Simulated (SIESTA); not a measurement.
## Several settings converged on Sb (R-3m, 2 atoms in the cell)

```
CELL_PARAMETERS angstrom
      3.97713    -2.16578     0.00000
      3.97713     2.16578     0.00000
      2.79774     0.00000     3.56101
ATOMIC_POSITIONS crystal
  Sb 0.23791 0.23791 0.23791
  Sb 0.76650 0.76650 0.76650
```

Base method: GGA PBEsol, numerical atomic orbitals DZP, PseudoDojo PBEsol standard norm-conserving potentials (rewritten from UPF to PSML) in SIESTA.

Base settings: XC.functional = GGA; XC.authors = PBEsol; potentials = PseudoDojo PBEsol standard; PAO.BasisSize = DZP; PAO.EnergyShift = 0.01 Ry; MeshCutoff = 300 Ry; kgrid.MonkhorstPack = 9 9 9; OccupationFunction = FD; ElectronicTemperature = 100 meV; MaxSCFIterations = 150.

Core times come from one kind of shared machine, to one figure; runs under 30 s give none.

**The k-point mesh at a smearing width of 0.02 eV**

In this ladder: ElectronicTemperature = 20 meV.

Only quantities that move along the ladder and can be compared are tabulated.

```csv
kgrid.MonkhorstPack,free energy less the last step's (meV/atom),pressure (GPa),largest difference of a force vector from the last step's (eV/Å),core time / last (rough)
3 3 3,-48.61,0.08,0.308,–
4 4 4,-18.93,-0.81,0.256,–
5 5 5,-19.69,-0.88,0.188,–
6 6 6,-9.05,-0.77,0.148,–
7 7 7,-11.83,-0.80,0.058,–
8 8 8,-4.76,-0.84,0.048,–
10 10 10,-3.32,-0.82,0.028,0.1
12 12 12,-1.85,-0.81,0.019,0.2
22 22 22,0.00,-0.81,0.000,1
```

Coarsest kgrid.MonkhorstPack that holds the pressure within 0.2 GPa of the last step, with all finer ones: 4 4 4; the step before is off by 0.89 GPa.

Coarsest kgrid.MonkhorstPack that holds the free energy within 2 meV/atom: not settled: the last two steps still differ by 1.9 meV/atom, over half the tolerance, so the ladder does not show it.

Coarsest kgrid.MonkhorstPack that holds the forces within 0.01 eV/Å: not settled: the last two steps still differ by 0.019 eV/Å, over half the tolerance, so the ladder does not show it.

Two neighbours can agree and both be off: 4 4 4 and 5 5 5 differ by 0.76 meV/atom in the free energy, yet lie about 20 meV/atom from the last step.

**The width of Fermi-Dirac smearing**

In this ladder: kgrid.MonkhorstPack = 15 15 15.

Narrow widths need finer meshes than wide ones, so the last steps can hold mesh noise.

Only quantities that move along the ladder and can be compared are tabulated; pressure and forces are left out, as mesh noise rules them at narrow widths.

```tsv
ElectronicTemperature	free energy less the last step's (meV/atom)	core time / last (rough)
1000 meV	-821.63	1
500 meV	-161.68	1
300 meV	-43.75	1
200 meV	-13.59	1.0
100 meV	0.00	1
```

Widest ElectronicTemperature that holds the free energy within 5 meV/atom: not settled: the last two steps still differ by 14 meV/atom, over half the tolerance, so the ladder does not show it.

**The width of Methfessel-Paxton smearing**

In this ladder: kgrid.MonkhorstPack = 15 15 15; OccupationFunction = MP; OccupationMPOrder = 1.

Narrow widths need finer meshes than wide ones, so the last steps can hold mesh noise.

Only quantities that move along the ladder and can be compared are tabulated; pressure and forces are left out, as mesh noise rules them at narrow widths.

```tsv
ElectronicTemperature	free energy less the last step's (meV/atom)	core time / last (rough)
1000 meV	22.11	1
500 meV	5.52	1.0
300 meV	1.44	1.0
200 meV	0.37	1
100 meV	0.03	1
50 meV	0.00	1
```

Widest ElectronicTemperature that holds the free energy within 0.5 meV/atom of the last step, with all finer ones: 200 meV; the step before is off by 1.4 meV/atom.

On the base run: the starting cell has typed, rounded lattice constants, without a prior relaxation at this level. Its lattice was rescaled by up to half a per cent. One atom was moved a little off its site on purpose. Values carry the incompleteness of an atom-centred basis.

Left out of this page: 4 runs of the series outside the window shown, repeating another row's setting, or not comparable.
